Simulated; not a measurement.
Bond-angle distributions (per cent of the angles at each element, bins of 10°) of a relaxed model of amorphous silicon carbide (Si₂₄C₄₀) at 2.99 g/cm³. Computed with PBE, scalar-relativistic without spin-orbit coupling (plane waves to 420 eV, PAW).

The cell was made by melting and quenching with the CHGNet potential and then relaxed with DFT. The hot cell started wider than the set density and was brought back towards it in steps. It is the lowest in DFT energy of 2 quenches. It is a model cell: composition and starting density were chosen by hand, and all elements were melted together. No dispersion term was used. A short ab initio anneal came between quench and relaxation. Its density started from a set value of 3.09 and ended at 2.99 g/cm³. The quench (nominally 2100 K/ps over its main leg) was far faster than any real one, so the model tends to hold more defects than a real film. Values belong to this one cell and scatter from quench to quench. The volume was held where the preparation left it and the shape relaxed, at a PBE pressure of 6.5 GPa. Stress components on the final sampling reach 7.0 GPa. On a 2×2×2 Γ-centred mesh force components of up to 0.22 eV/Å stay, since the relaxation ran on one k-point at (1/4, 1/4, 1/4).

Bonds are counted up to Si-Si 2.56 Å, Si-C 2.18 Å, C-C 1.83 Å.

```json
[
 {"angle (°)": "50-60", "at Si": "1", "at C": "0"},
 {"angle (°)": "60-70", "at Si": "2", "at C": "1"},
 {"angle (°)": "70-80", "at Si": "0", "at C": "0"},
 {"angle (°)": "80-90", "at Si": "5", "at C": "5"},
 {"angle (°)": "90-100", "at Si": "17", "at C": "13"},
 {"angle (°)": "100-110", "at Si": "28", "at C": "22"},
 {"angle (°)": "110-120", "at Si": "23", "at C": "32"},
 {"angle (°)": "120-130", "at Si": "11", "at C": "21"},
 {"angle (°)": "130-140", "at Si": "9", "at C": "5"},
 {"angle (°)": "140-150", "at Si": "1", "at C": "0"},
 {"angle (°)": "150-160", "at Si": "0", "at C": "0"},
 {"angle (°)": "160-170", "at Si": "0", "at C": "0"},
 {"angle (°)": "170-180", "at Si": "0", "at C": "0"}
]
```

They go with these counts of neighbours within the cut-offs, cation contacts included: Si mean 4.0, most often 4; C mean 3.7, most often 4.
